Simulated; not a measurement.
**Worked sum: formation energy of MgScSeN (P3m1) from the elements**

We look at the formation energy of MgScSeN (P3m1) from the elements. Reaction: Se (P3₁21) + Mg (hcp) + Sc (hcp) + 1/2 N2 (gas) → MgScSeN (P3m1). Negative: the products are lower in energy. The value is per atom of the solid.

MgScSeN (P3m1), 4 atoms in the cell; this is a structure built by hand that this text hasn't matched to a measured one. Conventional cell: a = b = 3.727 Å, c = 6.515 Å, α = β = 90.00°, γ = 120.00°.

Method: PAW, neutral cells at 0 K with nuclei at rest, on structures from PBE+D3(BJ). The program runs with its default PAW set. Other levels take these structures. The lattices are those relaxed with PBE+D3(BJ), so at other levels the solids can be strained, which adds to the spread. r2SCAN was run with a D4 dispersion term, which is taken off here; LDA was run without one.

Total energies of the cells in eV, at zero smearing width. They compare only within one column; the weights balance every element.

```json
[
 {"cell": "MgScSeN (P3m1)", "atoms": "4", "weight": "+3", "r2SCAN": "-9934.86169", "LDA": "-9752.09891"},
 {"cell": "Se (P3₁21)", "atoms": "3", "weight": "−1", "r2SCAN": "-16434.25153", "LDA": "-16149.75143"},
 {"cell": "Mg (hcp)", "atoms": "2", "weight": "−3/2", "r2SCAN": "-3852.80478", "LDA": "-3803.20682"},
 {"cell": "Sc (hcp)", "atoms": "2", "weight": "−3/2", "r2SCAN": "-4281.11711", "LDA": "-4178.01369"},
 {"cell": "N2 (gas)", "atoms": "2", "weight": "−3/2", "r2SCAN": "-769.61785", "LDA": "-747.14618"}
]
```

r2SCAN: 3 × (-9934.86169) − (-16434.25153) − 3/2 × (-3852.80478) − 3/2 × (-4281.11711) − 3/2 × (-769.61785) = -15.024 eV; dividing by 12 atoms gives -1.25 eV/atom.

LDA: 3 × (-9752.09891) − (-16149.75143) − 3/2 × (-3803.20682) − 3/2 × (-4178.01369) − 3/2 × (-747.14618) = -13.995 eV; dividing by 12 atoms gives -1.17 eV/atom.

What follows from the r2SCAN value: A formula unit of MgScSeN has 4 atoms, so it forms with -1.2520 × 4 = -5.008 eV, or -483.2 kJ/mol at 96.485 kJ/mol per eV.
